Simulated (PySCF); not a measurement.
## Converging the cutoff of the density grid: AlN (R3m, 2 atoms in the cell)

```
CELL_PARAMETERS angstrom
      0.00000     2.20095     2.20095
      2.20095     0.00000     2.20095
      2.20095     2.20095     0.00000
ATOMIC_POSITIONS crystal
  Al 0.00656 0.00656 0.00656
  N  0.25000 0.25000 0.25000
```

Method of the run: PBESOL, Gaussian basis gth-dzvp-molopt-sr, GTH pseudopotentials gth-pbe, FFT density fitting with multigrid (PySCF).

Base settings: cell.basis = gth-dzvp-molopt-sr; cell.pseudo = gth-pbe; cell.ke_cutoff = 150 Ha; make_kpts mesh = 2 2 2; mf.xc = PBESOL; smearing.sigma = 0.00183747 Ha; smearing.method = fermi; solver class = KRKS; density fitting = multigrid_numint; mf.conv_tol = 1e-08 Ha.

The mesh stays at the base's, so the ladder's end is converged at best in this setting alone.

Only quantities that move along the ladder and can be compared are tabulated; the gap is left out on so coarse a mesh.

Core times come from one kind of shared machine, to one figure; runs under 30 s give none.

The starting cell has typed, rounded lattice constants, without a prior relaxation at this level. Its lattice was rescaled by up to half a per cent. One atom was moved a little off its site on purpose. Values carry the incompleteness of an atom-centred basis. The mesh is very coarse (it stands for a supercell whose shortest vector is 6 Å): a converged loop gives no converged values here.

```tsv
cell.ke_cutoff	free energy less the last step's (meV/atom)	core time / last (rough)
52 Ha	-1.91	–
68 Ha	-0.50	–
82 Ha	0.32	–
90 Ha	0.56	0.4
105 Ha	0.49	0.5
120 Ha	0.31	0.6
135 Ha	0.18	1
150 Ha	0.08	1
180 Ha	0.03	1
202 Ha	0.00	1
```

Coarsest cell.ke_cutoff that holds the free energy within 1 meV/atom of the last step, with all finer ones: 68 Ha; the step before is off by 1.9 meV/atom.

Left out of this page: 2 runs of the series outside the window shown, repeating another row's setting, or not comparable.
